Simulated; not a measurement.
BP (I-4m2), PBE with spin-orbit coupling, rigid bands: Condition of this run: biaxial stress in (001) of -8 GPa (compression positive) (the target of the relaxation). band gap 0.79 eV, N_c = 1.32e19 cm⁻³ and N_v = 4.51e18 cm⁻³ at 300 K, conductivity masses along y (a = (0.00, 2.31, 2.24) Å; b = (2.31, 0.00, 2.24) Å; c = (2.31, 2.31, 0.00) Å) of 0.240 mₑ (electrons) and 0.294 mₑ (holes). Take k_BT = 0.02585 eV.

Task: Find the intrinsic carrier density and the intrinsic Fermi level.

Result: n_i = √(N_c N_v) exp(−E_g/2k_BT) = 7.72e18 × exp(−15.28) = 1.8e12 cm⁻³. The level lies (k_BT/2) ln(N_v/N_c) = -14 meV from mid-gap (positive towards the conduction band). Each 0.1 eV added to the gap lowers n_i by a factor of 6.9.

Task: What built-in voltage has an abrupt junction with N_A = 1e16 and N_D = 1e18 cm⁻³, all dopants ionised?

Result: V_bi = E_g/e − (k_BT/e) ln(N_c N_v/(N_A N_D)) = 0.79 − 0.02585 × 8.69 = 0.57 V. It follows the computed gap one for one.

Task: What thermal injection velocity √(2k_BT/πm) limits a ballistic channel along the direction named?

Result: 1.10e7 cm/s for electrons and 9.92e6 cm/s for holes, a ratio of √(m_h/m_e) = 1.11, for dilute carriers.

Rigid, parabolic bands with the computed gap; masses take one relaxation time for all states. Geometry: cell and atoms relaxed with PBEsol.
